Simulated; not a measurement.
Consider a 16-atom cell of (Ge,Sn) started in the diamond structure, site fractions Ge 0.625, Sn 0.375, short-range order +0.33 in the first shell of the mixed sites (0 is random, a negative value favours unlike neighbours), space group C2/m at the end, an ordered arrangement that its symmetry holds. Its start:

```
CELL_PARAMETERS angstrom
     -0.78032     6.43613     6.60384
      5.58419     0.07161     5.74533
      5.65580     5.65580     0.00000
ATOMIC_POSITIONS crystal
  Ge 0.01762 0.00041 0.97849
  Ge 0.01763 0.00041 0.50348
  Ge 0.01698 0.50036 0.99133
  Ge 0.97324 0.49968 0.51354
  Sn 0.44027 0.02263 0.01855
  Ge 0.48416 0.00134 0.50725
  Sn 0.44528 0.52569 0.01383
  Sn 0.44528 0.52569 0.51520
  Ge 0.10802 0.12464 0.13367
  Ge 0.15176 0.12532 0.61146
  Ge 0.10738 0.62459 0.14651
  Ge 0.10737 0.62459 0.62152
  Sn 0.67972 0.09931 0.11117
  Sn 0.67972 0.09931 0.60980
  Sn 0.68474 0.60238 0.10644
  Ge 0.64084 0.62366 0.61776
```

The mixing enthalpy is taken against the end members in the diamond type, relaxed in the same cell and mesh.

Levels used, each named beside its values: PBE (plane waves to 420 eV, PAW); HSE06 (plane waves to 420 eV, PAW). Geometries and values that name no level are of the first. Spin–orbit coupling is left out. Its k-point mesh 4×4×4, Fermi–Dirac width 0.01 eV. HSE06 ran on meshes of its own (3×3×3); its edges and gaps are taken over the mesh and over extra points off it, mostly where PBE has its edges.

```json
[
 {"end member": "Ge", "weight": "0.625", "volume per atom (Å³)": "23.89", "PBE gap (eV)": "0.00"},
 {"end member": "Sn", "weight": "0.375", "volume per atom (Å³)": "36.76", "PBE gap (eV)": "0.00"}
]
```

### Question
Predict the alloy's volume, bond lengths, mixing enthalpy and gap.

### Answer
```
Property                                                                                           Value
----------------------------------------------------------  --------------------------------------------
volume per atom                                                                                 28.68 Å³
Ge–Ge bonds                                                 2.592 Å on average, from 2.534 to 2.642 (15)
Ge–Sn bonds                                                 2.665 Å on average, from 2.644 to 2.676 (10)
Sn–Sn bonds                                                  2.783 Å on average, from 2.773 to 2.797 (7)
mixing enthalpy per site of the mixed sublattice                                                  88 meV
departure of the mean lattice parameter from Vegard's line                                        +0.5 %
PBE gap over the mesh and listed points off it                                       closed or nearly so
HSE06 gap (3×3×3 mesh)                                                                            closed
```
